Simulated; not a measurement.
For antifluorite Na2Te, LDA (PAW) gives:

```
Item                        Value
-------------------  ------------
lattice parameter a       7.112 Å
cohesive energy      2.85 eV/atom
band gap                  2.06 eV
```

Problem. What does r²SCAN+rVV10 (plane waves, PAW) give for the same quantities?

Solution. 
- lattice constant a: 7.239 Å (grows by 1.8 %)
- cohesive energy: 2.69 eV/atom (shrinks by 0.16 eV/atom)
- band gap: 2.64 eV (grows by 0.58 eV)

Changes are worked out from the printed values.

Unless a cell is named, each level is at its own relaxed cell (LDA 29.98, r²SCAN+rVV10 31.62 Å³/atom).

Levels without +SOC leave out spin–orbit coupling, which shifts energies and cells of such heavy elements.

Levels without +SOC have no spin–orbit coupling; where heavier elements are present it shifts gaps, mostly down, and can invert bands. Density-functional gaps are differences of (generalised) Kohn–Sham levels.

The program's density-functional and Hartree–Fock values are scalar-relativistic unless marked +SOC, with PAW data made under PBE.

The program is a quantum-chemistry and plane-wave code.
